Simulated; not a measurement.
```yaml
crystal:
  lattice:
    - [-1.74921, 1.74921, 2.47413]
    - [1.74921, -1.74921, 2.47413]
    - [1.74921, 1.74921, -2.47413]
  atoms:
    - { symbol: Na, position: [0.00000, 0.00000, 0.00000] }
```

The numbers are results of PBEsol, DFPT electron-phonon coupling, linearised Boltzmann equation (plane waves, PAW, scalar-relativistic), not measurements. Condition of this run: hydrostatic pressure 2 GPa (the target of the relaxation). How the cell was made: relaxed with this functional, without spin-orbit coupling, then loaded as said.

Predict the intrinsic resistivity at 273 K.

1.53 μΩ·cm.

A metal at this level (no band gap). Only scattering by harmonic phonons is included (no impurities, grain boundaries, electron-electron scattering or thermal expansion). Spin-orbit coupling is left out. The run warned that the eigensolver left some states short of its tolerance. Halving the electron mesh (24x24x24) moves the resistivity by up to 10 % at 273 K. Smearing 0.20 eV; phonons on a 6x6x6 q mesh, which this run doesn't test.

Na under load (space group Fm-3m) is not the form stable at room temperature and pressure; it is a metastable, high-pressure, high- or low-temperature or hypothetical form.
